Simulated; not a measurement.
Cubic perovskite BaLiF3 was calculated with PBE-D4 (plane waves, PAW).

Settings: plane-wave cutoff 520 eV, scalar-relativistic PAW data made under PBE.

Computed at the level's own relaxed cell.

Task: Estimate the equilibrium volume per atom and lattice constant a that the calculation returns.

Result: 
equilibrium volume per atom: 12.90 Å³/atom
lattice constant a: 4.010 Å

Note: the relaxation could not lower the start's symmetry, so the cell can be a saddle point above a distorted one.

Spin–orbit coupling is not included.

The computed numbers hold no vibrational or temperature effects.

The result took roughly 40 core-seconds.

The program is a code for electronic structure.
